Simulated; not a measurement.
# A self-consistent single point of Sr2FeO4 (I4/mmm, 7 atoms in the cell) with the unnamed code

Method of the run: PBEsol+U, default PAW files made with PBE (plane waves; the unnamed code).

Input as run:

Unnamed-code input:
```yaml
# Sr2FeO4
crystal:
  lattice:
    - [-1.919850, 1.919850, 6.190825]
    - [1.919850, -1.919850, 6.190825]
    - [1.919850, 1.919850, -6.190825]
  atoms:
    - { symbol: Sr, position: [0.642350, 0.642350, 0.000000] }
    - { symbol: Sr, position: [0.357650, 0.357650, 0.000000] }
    - { symbol: Fe, position: [0.000000, 0.000000, 0.000000], spin: 4.0 }
    - { symbol: O, position: [0.844590, 0.844590, 0.000000] }
    - { symbol: O, position: [0.155410, 0.155410, 0.000000] }
    - { symbol: O, position: [0.500000, 0.000000, 0.500000] }
    - { symbol: O, position: [0.000000, 0.500000, 0.500000] }
kpoints:
  mp_grid: { grid: [14, 14, 14], shift: [0.5, 0.5, 0.5] }
hamiltonian:
  xc: pbesol
  pseudopotentials: { kind: paw }
  hubbard: { sites: [{ species: Fe, l: d, u_eff: 5.3 }] }
magnetization:
  spin_polarized: true
scf:
  occupations: { method: cold, width: 0.1 }
output:
  forces: true
  eigenvalues: true
  stress: true
```

Output, abridged:

```
WARN basis.ecutwfc = 420 eV, the default
WARN dft: RAYON_NUM_THREADS=1 ignored (pool sized by the plan → 1); use --threads N
basis.fft_grid_basis auto: the FFT boxes are laid along the combinations [[1, 0, 1], [0, 1, 1], [0, 0, 1]] of the cell's own vectors, 3.840, 3.840 and 6.760 Å …
Sr: projections on atomic orbitals take those of the free atom [Ar 3d10] 4s2 4p6 5s2, of charge +0.00 (hamiltonian.pseudopotentials.projection_atoms) …
Fe: projections on atomic orbitals take those of the free atom [Ne] 3s2 3p6 3d6 4s2, of charge +0.00 (hamiltonian.pseudopotentials.projection_atoms) …
O: projections on atomic orbitals take those of the free atom [He] 2s2 2p4, of charge +0.00 (hamiltonian.pseudopotentials.projection_atoms) …
Pseudopotentials: kind: paw
Pseudopotential: Sr, paw, valence charge 10
Pseudopotential: Fe, paw, valence charge 16
Pseudopotential: O, paw, valence charge 6
Crystal: 7 atoms, lattice volume = 91.273 Å³
Basis set: ecut = 420 eV, 1809 PW (Γ), FFT grids on a1+a3, a2+a3, a3, exchange–correlation on 54×54×96 points (8 copies of the dense FFT grid, shifted against one another)
Bands: 39, of which v1, the nominal top of the filled ones, is band 30 counted from 1 (29 counted from 0)
Symmetry: 16 space group operations
Space group: I4/mmm (ITA 139), of the structure as read, at distance tolerance 4.5e-5 Å
Magnetic group: BNS 139.531 (UNI 1191), of the structure as read, at distance tolerance 4.5e-5 Å
k-points: 240 of 2744
PAW frozen core: Sr, regenerated for the run's functional, and the local potential with it
PAW frozen core: Fe, regenerated for the run's functional, and the local potential with it
PAW frozen core: O, regenerated for the run's functional, and the local potential with it
Initial density: superposition of atomic densities (chi_scale 0.1, normalization cell, long waves kept (reshape's long-wave potential 0.14 eV rms))
Starting moments: Σ|m| = 4 μB on 1 of 7 sites
Initial wavefunctions: pseudopotential atomic-orbital guess
Eigensolver: davidson
Functional: x = pbesol(κ = 0.804, μ = 0.12345679012345678), c = pbesol(β = 0.046)
SCF iter   1: F=—  HF=-13681.115886 eV  |F-HF|=—  |Δ(HF+E_count)|=         —  Δρ=4.96e-2 (↑3.98e-2 ↓4.96e-2)  dr2=7.56e0  dr2_m=4.43e-1  M=4.000 μB ∫|m|=4.378 μB  β_m=1.00  ethr=3.10e-3  ⟨swp⟩=8.0  Hψ=92214  notcnv=0  defer=51
all-band conjugate gradients solve this SCF's bands
preconditioner: auto → Kerker (q_TF=auto, 2.544 Å⁻¹)
spin=Collinear: Kerker preconditioning applied to the charge; magnetization (m = ρ↑ − ρ↓) channel mixes plain (no charge-response kernel on spin).
SCF iter   2: F=—  HF=-13680.369487 eV  |F-HF|=—  |Δ(HF+E_count)|=   7.46e-1  Δρ=2.48e-2 (↑2.35e-2 ↓2.48e-2)  dr2=3.92e0  dr2_m=5.25e-3  M=4.000 μB ∫|m|=4.412 μB  β_m=1.00  ethr=3.10e-3  ⟨swp⟩=2.9  Hψ=32841  notcnv=0  defer=1531
SCF iter   3: F=—  HF=-13679.644618 eV  |F-HF|=—  |Δ(HF+E_count)|=   7.25e-1  Δρ=1.22e-2 (↑1.22e-2 ↓1.02e-2)  dr2=7.07e-1  dr2_m=4.66e-3  M=4.000 μB ∫|m|=4.376 μB  β_m=0.30  ethr=3.10e-3  ⟨swp⟩=3.7  Hψ=32303  notcnv=0  defer=1515
   [... lines left out ...]
SCF iter  22: F=—  HF=-13679.521027 eV  |F-HF|=—  |Δ(HF+E_count)|=   5.86e-7  S|Δr|=    0.00e0  Δρ=4.46e-5 (↑3.20e-5 ↓4.46e-5)  dr2=3.02e-6  dr2_m=2.25e-7  M=4.000 μB ∫|m|=4.256 μB  β_m=0.64  ethr=1.76e-8  ⟨swp⟩=2.0  Hψ=28422  notcnv=0  defer=1461
SCF iter  23: F=—  HF=-13679.521027 eV  |F-HF|=—  |Δ(HF+E_count)|=   4.65e-7  S|Δr|=    0.00e0  Δρ=1.43e-5 (↑1.43e-5 ↓1.11e-5)  dr2=1.88e-7  dr2_m=1.04e-7  M=4.000 μB ∫|m|=4.256 μB  β_m=0.82  ethr=5.04e-9  ⟨swp⟩=2.0  Hψ=28350  notcnv=0  defer=1461
SCF iter  24: F=—  HF=-13679.521027 eV  |F-HF|=—  |Δ(HF+E_count)|=   1.69e-7  S|Δr|=    0.00e0  Δρ=1.27e-5 (↑7.63e-6 ↓1.27e-5)  dr2=2.55e-7  dr2_m=1.89e-8  M=4.000 μB ∫|m|=4.256 μB  β_m=0.68  ethr=1.67e-10  ⟨swp⟩=10.8  Hψ=85400  notcnv=0
SCF iter  25: F=-13679.521027 eV  HF=-13679.521027 eV  |F-HF|=3.02e-8  |Δ(HF+E_count)|=   3.12e-8  S|Δr|=    0.00e0  Δρ=4.07e-6 (↑4.07e-6 ↓2.98e-6)  dr2=3.84e-8  dr2_m=1.09e-9  M=4.000 μB ∫|m|=4.256 μB  ethr=1.67e-10  ⟨swp⟩=2.2  Hψ=65152  notcnv=0
SCF 1 converged in 25 iterations: F = -13679.521027 eV  dr2 = 3.84e-8
the last iteration of the SCF fills more bands at one k-point than at another: 31 at σ=↑ k=3 and 33 at σ=↑ k=0 …
Stability not checked (fill_not_monotonic)
SCF converged after 25 iterations
Magnetization: 4.0000 μB (32.0000 up, 28.0000 down)
Absolute magnetization: 4.2710 μB (∫|ρ↑−ρ↓|, with the PAW one-centre terms)
Spin contamination: 0.1839 ħ² per cell (⟨S²⟩ above its minimum at these occupations)
Per-site moments (μB): [0.0040, 0.0040, 3.4624, 0.0055, 0.0055, 0.0554, 0.0554]
Free energy (F): -13679.521027 eV
Harris-Foulkes:  -13679.521027 eV  (|F-HF|=3.02e-8)
Internal energy: -13679.519712 eV  (E = F + TS)
E sigma→0 (E₀):  -13679.520589 eV
Entropy (-TS):   -0.001314 eV (-0.188 meV/atom)
Fermi energy:    9.960495 eV
--- Per-component energies (eV) ---
  E_band       = -459.756709
  E_kinetic    = 1532.261663
  E_local      = -6107.619904  (includes V_loc(G=0)·N_el)
  E_nonlocal   = 819.718285
  E_hartree    = 2335.405932
  E_xc         = -754.061180
  E_vxc        = -851.440401  (∫ρ·V_xc dr)
  E_hubbard    = 2.721054  (on-site DFT+U / exact-exchange correction)
  E_vhub       = -10.072588  (the Hubbard potential's part of the band-sum identity)
  E_paw        = -7228.156175  (= ΣΔE_a)
  E_vpaw       = -513.426758  (= ΣTr[D̂ρ^β])
  E_aug_tail   = 0.011135  (compensation charges beyond the density's cutoff)
  E_ewald      = -4280.389571
  E_core_change = 0.589048  (= ΣΔE_core)
  E_smearing   = -0.001314  (= −TS)
  E_closure    = -0.000000  (closes the sum)
  Σ components = -13679.521027   (vs F -13679.521027, Δ=0.00e0)
--- Forces (eV/Å), atoms counted from 1 ---
   [... lines left out ...]
        0.966629      -0.000000       0.000000
       -0.000000       0.966629      -0.000000
        0.000000       0.000000       0.906860
  P = ⅓ Tr σ = 0.9467 GPa (9.467 kbar)
  The stress holds the Pulay correction. Without it, at fixed plane waves, as pw.x and ABINIT print it: P = 0.3486 GPa
--- Band table (eV; the first three rows and the last of 480) ---
  k-point 0 ↑: bands = ["-81.3691", "-47.5038", "-47.5038", "-47.3515", "-22.9937", "-22.9018", "-8.8413", "-7.5950", "-7.1433", "-6.7568", "-5.0341", "-4.9542", "-4.9293", "-4.8827", "-4.6513", "-4.5455", "2.2653", "2.2842", "2.2895", "3.3161", [...]
  k-point 1 ↑: bands = ["-81.3690", "-47.5040", "-47.5040", "-47.3514", "-22.9815", "-22.8991", "-8.7239", "-7.6374", "-7.2168", "-6.8711", "-5.0939", "-4.8860", "-4.8645", "-4.7642", "-4.6260", "-4.5526", "2.1633", "2.1752", "2.2280", "3.2009", [...]
  k-point 2 ↑: bands = ["-81.3690", "-47.5043", "-47.5043", "-47.3513", "-22.9644", "-22.8950", "-8.5478", "-7.6934", "-7.2540", "-6.9549", "-5.1803", "-4.8419", "-4.8254", "-4.7727", "-4.5975", "-4.5030", "2.0173", "2.0502", "2.1548", "2.5366", [...]
  k-point 239 ↓: bands = ["-76.9214", "-43.1217", "-43.1215", "-43.0957", "-22.9524", "-22.9369", "-8.7780", "-7.0519", "-6.8133", "-6.4809", "-5.0690", "-5.0398", "-4.9751", "-4.8503", "-4.7806", "-4.4815", "5.3315", "5.4031", "6.1555", "6.4411", [...]
Occupation matrices written to occupation_matrices
```

The run converged in 25 iterations.

The starting cell comes from a database of computed structures (which also holds hypothetical and non-ambient phases and stackings), without a prior relaxation at this level. With one magnetic atom in the cell only a parallel order is possible, so this is a ferromagnetic state, whereas the real compound orders antiferromagnetically at low temperature. With U or open f shells several self-consistent states can exist. The unnamed code's pressure includes its estimate of the finite-basis (Pulay) stress. Without the estimate this run gives 0.35 GPa.

These are the values that this program gave, and no reference: magnets with a U can end in a higher state.

Cost on one core of a shared machine: roughly 4 min.
